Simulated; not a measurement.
Output of an unnamed-code run (abridged):

```
basis.fft_grid_basis auto: the FFT boxes are laid along the combinations [[1, 0, 1], [0, 1, 1], [0, 0, 1]] of the cell's own vectors, 3.460, 3.460 and 4.905 Å …
Pseudopotentials: kind: paw
Pseudopotential: Hf, paw, valence charge 26
Pseudopotential: Au, paw, valence charge 19
Crystal: 3 atoms, lattice volume = 50.903 Å³
Basis set: ecut = 420 eV, 1015 PW (Γ), FFT grids on a1+a3, a2+a3, a3
Bands: 39, of which v1, the nominal top of the filled ones, is band 32 counted from 1 (31 counted from 0)
Symmetry: 16 space group operations
Space group: I4/mmm (ITA 139), of the structure as read, at distance tolerance 3.7e-5 Å
k-points: 126 of 1331
PAW frozen core: Hf, regenerated for the run's functional, and the local potential with it
PAW frozen core: Au, regenerated for the run's functional, and the local potential with it
Initial density: superposition of atomic densities (chi_scale 0.1, normalization cell, long waves kept (reshape's long-wave potential 0.00 eV rms))
Initial wavefunctions: pseudopotential atomic-orbital guess
Eigensolver: davidson
Functional: x = slater, c = lda
SCF iter   1: F=—  HF=-41235.911807 eV  |F-HF|=—  |Δ(HF+E_count)|=         —  Δρ=4.28e-1  dr2=2.03e2  ethr=3.10e-3  ⟨swp⟩=5.3  Hψ=15929  notcnv=0
all-band conjugate gradients solve this SCF's bands
preconditioner: auto → Kerker (q_TF=auto, 2.834 Å⁻¹)
SCF iter   2: F=—  HF=-41221.549515 eV  |F-HF|=—  |Δ(HF+E_count)|=    1.44e1  Δρ=2.26e-1  dr2=5.97e1  ethr=3.10e-3  ⟨swp⟩=3.0  Hψ=11245  notcnv=0  defer=3
SCF iter   3: F=—  HF=-41215.292417 eV  |F-HF|=—  |Δ(HF+E_count)|=    6.26e0  Δρ=8.88e-2  dr2=1.06e1  ethr=3.10e-3  ⟨swp⟩=3.1  Hψ=12810  notcnv=0  defer=3
SCF iter   4: F=—  HF=-41213.181663 eV  |F-HF|=—  |Δ(HF+E_count)|=    2.11e0  Δρ=5.87e-2  dr2=4.43e0  ethr=3.10e-3  ⟨swp⟩=2.6  Hψ=10746  notcnv=0  defer=3
SCF iter   5: F=—  HF=-41212.219761 eV  |F-HF|=—  |Δ(HF+E_count)|=   9.62e-1  Δρ=1.62e-2  dr2=1.55e-1  ethr=3.10e-3  ⟨swp⟩=3.4  Hψ=8406  notcnv=0  defer=3
SCF iter   6: F=—  HF=-41212.173340 eV  |F-HF|=—  |Δ(HF+E_count)|=   4.64e-2  Δρ=4.22e-3  dr2=1.02e-2  ethr=2.41e-4  ⟨swp⟩=2.0  Hψ=6637  notcnv=0  defer=9
SCF iter   7: F=—  HF=-41212.171207 eV  |F-HF|=—  |Δ(HF+E_count)|=   2.13e-3  Δρ=1.44e-3  dr2=2.01e-3  ethr=1.59e-5  ⟨swp⟩=2.1  Hψ=7409  notcnv=0  defer=9
SCF iter   8: F=—  HF=-41212.170835 eV  |F-HF|=—  |Δ(HF+E_count)|=   3.73e-4  Δρ=8.25e-4  dr2=7.55e-4  ethr=3.14e-6  ⟨swp⟩=2.0  Hψ=5912  notcnv=0  defer=9
SCF iter   9: F=—  HF=-41212.170624 eV  |F-HF|=—  |Δ(HF+E_count)|=   2.10e-4  Δρ=1.87e-4  dr2=2.87e-5  ethr=1.18e-6  ⟨swp⟩=2.0  Hψ=7734  notcnv=0  defer=9
SCF iter  10: F=—  HF=-41212.170614 eV  |F-HF|=—  |Δ(HF+E_count)|=   1.03e-5  Δρ=2.02e-5  dr2=1.53e-7  ethr=4.48e-8  ⟨swp⟩=2.0  Hψ=7728  notcnv=0  defer=9
SCF iter  11: F=-41212.170614 eV  HF=-41212.170614 eV  |F-HF|=1.98e-8  |Δ(HF+E_count)|=   1.45e-8  Δρ=6.08e-6  dr2=2.50e-8  ethr=1.56e-10  ⟨swp⟩=6.3  Hψ=22288  notcnv=0
SCF 1 converged in 11 iterations: F = -41212.170614 eV  dr2 = 2.50e-8
SCF converged after 11 iterations
Free energy (F): -41212.170614 eV
Harris-Foulkes:  -41212.170614 eV  (|F-HF|=1.98e-8)
Internal energy: -41212.127409 eV  (E = F + TS)
E sigma→0 (E₀):  -41212.149012 eV
Entropy (-TS):   -0.043205 eV (-14.402 meV/atom)
Fermi energy:    22.733665 eV
--- Per-component energies (eV) ---
  E_band       = -312.522042
  E_kinetic    = 1568.568692
  E_local      = -9192.062183  (includes V_loc(G=0)·N_el)
  E_nonlocal   = 278.685058
  E_hartree    = 4341.254887
  E_xc         = -697.348334
  E_vxc        = -783.706901  (∫ρ·V_xc dr)
  E_paw        = -26347.188697  (= ΣΔE_a)
  E_vpaw       = -866.518953  (= ΣTr[D̂ρ^β])
  E_aug_tail   = 0.003108  (compensation charges beyond the density's cutoff)
  E_ewald      = -11167.542521
  E_core_change = 3.502580  (= ΣΔE_core)
  E_smearing   = -0.043205  (= −TS)
  E_closure    = -0.000000  (closes the sum)
  Σ components = -41212.170614   (vs F -41212.170614, Δ=0.00e0)
--- Forces (eV/Å), atoms counted from 1 ---
  atom   1  Hf     0.00000000     0.00000000     0.00000000
  atom   2  Au     0.00000000     0.00000000     0.09591941
  atom   3  Au     0.00000000     0.00000000    -0.09591941
  max |Σ_I F_I| component: 2.78e-17 eV/Å
--- Stress (GPa, compression-positive) ---
        6.350177       0.000000       0.000000
        0.000000       6.350177      -0.000000
        0.000000       0.000000       7.237052
  P = ⅓ Tr σ = 6.6458 GPa (66.458 kbar)
  The stress holds the Pulay correction. Without it, at fixed plane waves, as pw.x and ABINIT print it: P = 6.5990 GPa
--- Band table (eV; the first three rows and the last of 126) ---
  k-point 0: bands = ["-84.5756", "-84.5620", "-40.0995", "-35.9052", "-35.7846", "-35.7834", "-35.7834", "-35.6940", "-35.6940", "-8.7943", "-8.6864", "-8.6864", "9.9189", "9.9236", "9.9236", "9.9257", "9.9319", "9.9473", "9.9473", "12.0014", [...]
  k-point 1: bands = ["-84.5751", "-84.5624", "-40.0986", "-35.9049", "-35.8010", "-35.7853", "-35.7613", "-35.7013", "-35.6939", "-8.7908", "-8.7022", "-8.7002", "9.9219", "9.9237", "9.9243", "9.9264", "9.9318", "9.9446", "9.9464", "12.2881", [...]
  k-point 2: bands = ["-84.5738", "-84.5635", "-40.0963", "-35.9032", "-35.8104", "-35.7902", "-35.7363", "-35.7219", "-35.6934", "-8.7822", "-8.7422", "-8.7371", "9.9241", "9.9258", "9.9287", "9.9292", "9.9316", "9.9390", "9.9442", "13.0435", [...]
  k-point 125: bands = ["-84.5729", "-84.5647", "-40.1013", "-35.8528", "-35.8375", "-35.7877", "-35.7858", "-35.6896", "-35.6892", "-8.8096", "-8.6993", "-8.6825", "9.9204", "9.9231", "9.9257", "9.9279", "9.9294", "9.9449", "9.9463", "14.2823", [...]
```

The structure:

```
CELL_PARAMETERS angstrom
     -1.73013     1.73013     4.25131
      1.73013    -1.73013     4.25131
      1.73013     1.73013    -4.25131
ATOMIC_POSITIONS crystal
  Hf 0.00000 0.00000 0.00000
  Au 0.66735 0.66735 0.00000
  Au 0.33265 0.33265 0.00000
```

Q: Reconstruct the input of this run.

A: Other spellings and defaults could give the same log, and not every line can be read from it. The input that was run (DFT, LDA (PW92), plane waves, PAW files made with PBE):

Unnamed-code input:
```yaml
# HfAu2
crystal:
  lattice:
    - [-1.730129, 1.730129, 4.251313]
    - [1.730129, -1.730129, 4.251313]
    - [1.730129, 1.730129, -4.251313]
  atoms:
    - { symbol: Hf, position: [0.000000, 0.000000, 0.000000] }
    - { symbol: Au, position: [0.667350, 0.667350, 0.000000] }
    - { symbol: Au, position: [0.332650, 0.332650, 0.000000] }
basis:
  ecutwfc: 420.0
kpoints:
  mp_grid: { grid: [11, 11, 11] }
hamiltonian:
  xc: lda
  pseudopotentials: { paw: { folder: ./paw }, kind: paw }
scf:
  occupations: { method: fermi_dirac, width: 0.1 }
output:
  forces: true
  eigenvalues: true
  stress: true
```

The starting cell comes from a database of computed structures (which also holds hypothetical and non-ambient phases and stackings), without a prior relaxation at this level. Its lattice was rescaled by a random factor within 2.5 % of one. Spin-orbit coupling is off. With a pressure of about 7 GPa the cell is away from its equilibrium volume at this level. The unnamed code's pressure includes its estimate of the finite-basis (Pulay) stress.

The unnamed code is an electronic-structure program.
